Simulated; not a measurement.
A periodic model of liquid or glassy (it is in mid-quench) Si$_{32}$N$_{40}$: The frame is taken from the quench, at a set temperature of 1485 K (mean kinetic temperature of the ramp that ends there 1592 K), run with the CHGNet potential and a short-range wall. N atoms were pushed apart under 1.9 Å during the dynamics, to hinder bonds among them. The volume is set by the preparation, not predicted. It is a model cell: composition and starting density were chosen by hand, and all elements were melted together. Formal charges leave 8 electrons over. Levels lie close to the Fermi energy in this frame, and no moments were tried. The stretch lasted under a few ps.

```xyz
72
Lattice="9.4443 0.0000 0.0000 0.0000 9.4443 0.0000 0.0000 0.0000 9.4443" Properties=species:S:1:pos:R:3 pbc="T T T"
Si     5.9746     0.4351     0.2145
Si     5.6903     3.0480     3.3428
Si     7.3453     6.9266     9.2595
Si     6.6520     4.6907     7.2671
Si     4.4951     1.4280     6.6329
Si     7.4344     0.0509     6.0735
Si     2.5353     6.8271     6.2500
Si     3.2554     4.0469     7.6279
Si     7.9897     4.2345     1.3707
Si     8.6902     4.5770     3.5987
Si     0.5829     6.3997     1.0648
Si     1.8316     1.4136     7.8300
Si     2.6289     7.5576     2.9606
Si     4.6090     8.5439     0.9592
Si     1.4407     3.7517     0.3638
Si     7.1549     2.2205     7.8082
Si     7.7746     0.7938     3.3040
Si     0.4337     9.1368     2.3459
Si     5.6040     7.0830     6.2269
Si     5.4378     4.3684     0.1274
Si     7.8239     7.5044     4.3211
Si     3.3685     8.2608     8.2127
Si     4.3437     4.4542     5.5337
Si     9.3953     6.8767     6.3124
Si     2.1698     0.3361     5.0576
Si     1.2153     2.3267     3.1148
Si     3.1842     5.9414     0.5514
Si     9.0522     1.6506     0.6571
Si     0.1957     8.5055     8.0842
Si     9.0462     2.3919     5.6328
Si     4.9794     0.0774     3.9615
Si     3.4873     4.0908     2.4365
N      1.8342     7.6935     7.6869
N      5.9544     3.4783     8.2501
N      6.2605     0.8724     6.9990
N      8.1235     1.1501     4.9301
N      3.4864     0.7623     8.0301
N      3.5744     7.5157     0.0457
N      4.2054     7.5314     6.7922
N      3.9499     8.5282     2.6835
N      4.2115     3.8404     3.9332
N      9.1037     3.3329     0.4581
N      7.2891     3.5677     3.0122
N      0.6129     0.7005     8.7598
N      1.9596     3.4674     2.0662
N      1.1470     1.4079     6.1462
N      4.9637     3.3815     1.5166
N      6.8247     6.4579     7.4770
N      3.9498     0.8584     5.1230
N      7.4571     1.3574     0.1077
N      8.6779     8.5843     3.3209
N      1.4867     5.4398     0.2087
N      1.5106     7.7824     1.7343
N      7.9011     3.2028     6.7412
N      4.2220     3.0317     6.7139
N      0.2387     3.3409     4.3685
N      4.0126     5.0433     8.8490
N      6.8545     5.3186     0.5019
N      8.7261     8.7047     6.7364
N      2.8210     5.1358     6.2829
N      6.0609     1.2187     3.3195
N      8.9241     7.4698     9.4158
N      1.7034     0.6777     3.4250
N      2.0637     3.1358     8.3939
N      5.7322     5.4476     5.8486
N      2.1984     7.9138     4.8237
N      9.1459     5.3751     2.1969
N      3.5094     5.7947     2.2076
N      6.2983     8.0814     5.0117
N      6.3152     8.1965     0.7325
N      9.1542     1.3450     2.2847
N      8.4635     6.0519     4.6516
```

All values below come from PBE, scalar-relativistic without spin-orbit coupling (plane waves to 420 eV, PAW). Sampling: the zone centre alone; Fermi-Dirac width 0.1 eV; no spin polarisation. One k-point is coarse where levels lie close to the Fermi energy, as here: forces can move by some tenths of an eV/Å on a denser mesh.

**Question.** What static pressure (without the ions' kinetic part) does the frame have on this sampling and cutoff?

**Answer.** 3.03 GPa

**Question.** Give the DFT forces beside those of the CHGNet potential, and the mean absolute difference of the components.

**Answer.** 
| atom | Fx | Fy | Fz | Fx CHGNet | Fy CHGNet | Fz CHGNet |
|---|---|---|---|---|---|---|
| Si1 | 3.56 | 1.79 | -0.88 | 1.77 | 0.68 | -0.35 |
| Si2 | -0.06 | -0.37 | -3.71 | -0.35 | -0.29 | -3.63 |
| Si3 | -3.42 | -0.46 | -0.53 | -2.76 | -0.71 | -0.84 |
| Si4 | 1.26 | 1.75 | -3.18 | 0.47 | 1.06 | -2.00 |
| Si5 | 0.73 | -2.98 | 2.06 | 0.81 | -2.12 | 1.41 |
| Si6 | -0.78 | 0.15 | -1.17 | -0.98 | 0.48 | -0.94 |
| Si7 | -0.40 | 2.24 | 0.12 | 0.73 | 2.09 | 0.30 |
| Si8 | -1.16 | 1.38 | 0.50 | -0.34 | 1.03 | 0.77 |
| Si9 | -1.43 | 2.13 | 0.26 | -0.81 | 1.85 | 0.60 |
| Si10 | -0.62 | 1.34 | 3.68 | -0.37 | 0.54 | 2.39 |
| Si11 | -4.10 | 4.42 | 2.35 | -3.31 | 2.87 | 2.19 |
| Si12 | 0.74 | 1.67 | -0.89 | 0.27 | 1.30 | -0.61 |
| Si13 | 1.28 | -1.87 | 2.81 | 1.19 | -1.80 | 1.85 |
| Si14 | -1.36 | -2.12 | 4.68 | -0.77 | -1.11 | 2.54 |
| Si15 | -3.01 | 0.34 | 1.16 | -2.28 | 0.12 | 1.33 |
| Si16 | -2.62 | -1.76 | 4.02 | -2.65 | -1.60 | 2.79 |
| Si17 | 0.41 | 0.30 | 0.47 | 0.30 | 0.14 | 0.71 |
| Si18 | 3.82 | -0.21 | -0.18 | 3.01 | -0.35 | 0.78 |
| Si19 | 3.45 | -2.66 | 1.99 | 2.47 | -1.80 | 1.52 |
| Si20 | -0.55 | -1.55 | 2.43 | -0.65 | -1.32 | 2.07 |
| Si21 | 1.02 | 0.20 | -0.91 | 0.21 | 0.39 | -1.25 |
| Si22 | -1.17 | 5.66 | -10.41 | -0.49 | 4.31 | -8.24 |
| Si23 | -0.92 | -0.58 | -0.22 | -0.38 | -0.28 | -0.01 |
| Si24 | -1.41 | -2.13 | -2.48 | -1.09 | -0.62 | -1.29 |
| Si25 | 0.02 | -0.24 | -0.64 | 0.25 | -0.06 | -0.61 |
| Si26 | -2.24 | -0.47 | 1.08 | -1.36 | -0.18 | 1.05 |
| Si27 | -1.22 | 0.81 | -0.72 | -0.62 | 0.44 | -0.24 |
| Si28 | -1.23 | -1.70 | -4.72 | -0.84 | -0.70 | -3.75 |
| Si29 | 2.41 | -0.07 | 4.05 | 1.94 | 0.05 | 2.46 |
| Si30 | 1.21 | -0.49 | 0.78 | 0.72 | -0.22 | 0.48 |
| Si31 | -2.29 | -2.03 | -1.01 | -1.47 | -1.18 | -0.98 |
| Si32 | 3.13 | 0.76 | -1.00 | 2.46 | 0.40 | -1.23 |
| N33 | -1.77 | 1.51 | -0.77 | -2.06 | 0.49 | -1.12 |
| N34 | 2.63 | -0.92 | 0.06 | 2.04 | -0.33 | -0.48 |
| N35 | -1.43 | 0.88 | 0.09 | -0.76 | 0.63 | 0.07 |
| N36 | -0.49 | -0.38 | 0.24 | -0.60 | -0.35 | 0.45 |
| N37 | -0.69 | -1.92 | -1.49 | -0.34 | -1.45 | -0.87 |
| N38 | 2.65 | -1.61 | 8.05 | 2.08 | -2.14 | 6.60 |
| N39 | -4.34 | 1.71 | 1.83 | -4.04 | 1.53 | 1.39 |
| N40 | 4.04 | 2.31 | 0.05 | 3.24 | 1.83 | 0.37 |
| N41 | 0.92 | -1.08 | 1.77 | 1.42 | -1.15 | 2.07 |
| N42 | 2.41 | -0.39 | -0.91 | 1.75 | -0.11 | -0.64 |
| N43 | 2.60 | 2.33 | -1.33 | 1.79 | 1.76 | -0.43 |
| N44 | -1.23 | -0.17 | 2.28 | -0.80 | -0.61 | 1.75 |
| N45 | -0.48 | -1.92 | -0.60 | -0.39 | -1.56 | -0.61 |
| N46 | 1.64 | -0.17 | 0.61 | 1.12 | 0.02 | 0.37 |
| N47 | -1.29 | 0.67 | 1.89 | -1.24 | 0.76 | 1.76 |
| N48 | 1.53 | 1.60 | 3.65 | 2.05 | 1.40 | 3.66 |
| N49 | -0.63 | -1.57 | -0.69 | -0.60 | -1.36 | -0.46 |
| N50 | -1.51 | 0.35 | -2.04 | -0.52 | 0.44 | -1.58 |
| N51 | -4.38 | -0.06 | 0.57 | -3.15 | -0.59 | 0.65 |
| N52 | 3.96 | -1.34 | -2.10 | 3.01 | -1.06 | -1.80 |
| N53 | -2.69 | -0.11 | 0.92 | -2.64 | 0.36 | 0.22 |
| N54 | 2.26 | 2.24 | -1.83 | 2.13 | 1.49 | -1.08 |
| N55 | -0.52 | 2.95 | -2.57 | -0.66 | 2.62 | -2.25 |
| N56 | 1.63 | 0.09 | -1.90 | 1.02 | 0.30 | -1.41 |
| N57 | 1.05 | -1.06 | 0.36 | 0.62 | -0.79 | -0.16 |
| N58 | 1.20 | 0.26 | 0.71 | 1.05 | 0.51 | 0.63 |
| N59 | -0.20 | -1.67 | 0.14 | -0.22 | -2.01 | -0.72 |
| N60 | 1.15 | -0.91 | -0.67 | 0.86 | -0.96 | -0.63 |
| N61 | -0.37 | 0.10 | -0.47 | -0.13 | 0.18 | -0.19 |
| N62 | 1.78 | -0.68 | 0.33 | 1.36 | -0.12 | 0.02 |
| N63 | -0.35 | 0.87 | 0.07 | -0.19 | 0.74 | -0.27 |
| N64 | -0.70 | -2.16 | -0.31 | -0.50 | -1.71 | -0.46 |
| N65 | -2.00 | -4.84 | -1.90 | -2.03 | -4.36 | -2.35 |
| N66 | 0.51 | -0.64 | -1.29 | 0.09 | -0.33 | -0.72 |
| N67 | -0.89 | -0.15 | -1.88 | -0.51 | 0.14 | -1.72 |
| N68 | -1.05 | 1.43 | 0.26 | -1.26 | 1.46 | 0.37 |
| N69 | 1.04 | 3.29 | -1.17 | 1.40 | 2.19 | -0.52 |
| N70 | 0.55 | -1.04 | -1.61 | 0.31 | -0.64 | -0.85 |
| N71 | -0.10 | 1.19 | 0.91 | -0.37 | 0.57 | 0.35 |
| N72 | 0.48 | -2.23 | 0.93 | 0.59 | -1.20 | 1.29 |
(forces in eV/Å)
Mean absolute difference 0.465 eV/Å against an r.m.s. DFT component of 2.05 eV/Å.
